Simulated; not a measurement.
We consider Ni (model structure, from the diamond type, Fd-3m, No. 227), described by LDA (plane waves, PAW).

Input:

Input:
```yaml
crystal:
  lattice:
    - [0.0, 2.4539086017, 2.4539086017]
    - [2.4539086017, 0.0, 2.4539086017]
    - [2.4539086017, 2.4539086017, 0.0]
  atoms:
    - { symbol: Ni, position: [0.75, 0.75, 0.75], spin: 2.0 }
    - { symbol: Ni, position: [0.5, 0.5, 0.5], spin: 2.0 }
basis:
  ecutwfc: 520
  ecutrho_ratio: 4
  xc_grid: 2
kpoints:
  mp_grid: { grid: [20, 20, 20] }
hamiltonian:
  xc: lda
  dispersion: none
  pseudopotentials: { paw: { folder: ./paw }, kind: paw }
scf:
  occupations: { method: fermi_dirac, width: 0.05 }
output:
  forces: true
  stress: true
  eigenvalues: true
magnetization:
  spin_polarized: true
relax:
  f_tol: 0.004
  escape_saddle: false
  max_steps: 80
```

From the output:

```
WARN output.stress: scf.convergence.dr2_threshold = 1e-7 eV (the SCF's general default) is looser than the 2e-10 eV advised for a printed stress (1e-10 eV for …
Relaxation: its limit of steps is 80 (relax.max_steps)
Crystal: 2 atoms, lattice volume = 29.553 Å³
Basis set: ecut = 520 eV, 821 PW (Γ), exchange–correlation on 54×54×54 points (8 copies of the dense FFT grid, shifted against one another)
Bands: 24, of which v1, the nominal top of the filled ones, is band 18 counted from 1 (17 counted from 0)
Symmetry: 48 space group operations
Space group: Fd-3m (ITA 227), of the structure as read, at distance tolerance 3.1e-5 Å
k-points: 256 of 8000
Initial density: superposition of atomic densities (chi_scale 0.1, normalization cell)
Functional: x = slater, c = lda
spin=Collinear: Kerker preconditioning applied to the charge; magnetization (m = ρ↑ − ρ↓) channel mixes plain (no charge-response kernel on spin).
SCF 1 converged in 13 iterations: F = -11544.017351 eV  dr2 = 1.20e-9
relax step   1: F+E_penalty+E_count = -11544.01735092 eV  Δ(F+E_penalty+E_count) = +0.000e0 eV  max|allowed force component| = 1.850e-17 eV/Å  Δτ_max = 0.0000 Å  (13 SCF iters, accepted)
SCF converged after 13 iterations
Magnetization: 1.5563 μB (18.7782 up, 17.2218 down)
Free energy (F): -11544.017351 eV
Internal energy: -11543.992405 eV  (E = F + TS)
E sigma→0 (E₀):  -11544.004878 eV
Fermi energy:    11.687624 eV
--- Forces (eV/Å), atoms counted from 1 ---
  atom   1  Ni    -0.00000000     0.00000000    -0.00000000
  atom   2  Ni     0.00000000    -0.00000000    -0.00000000
--- Stress (GPa, compression-positive) ---
        2.574578       0.000000       0.000000
        0.000000       2.574578      -0.000000
        0.000000      -0.000000       2.574578
  P = ⅓ Tr σ = 2.5746 GPa (25.746 kbar)
```

The cell is one volume of an energy–volume scan, off the minimum.

The PAW data were made under PBE.

The run is spin-polarised with parallel starting moments, which need not be the measured order.

Note: the magnetic order was assumed, not searched for or taken from measurement. Note: the starting moments of 2 μB per atom were a high guess for nickel, so their fall to about 0.8 μB is no sign of a low-spin state; other magnetic states were not tried. Note: the cell keeps the symmetry of its start, so it can be a saddle point.

A model structure was made by putting elements into a prototype or built by hand; it is no filed structure, need not be a known phase, and can be a saddle point held by its symmetry.

The program is a first-principles code.
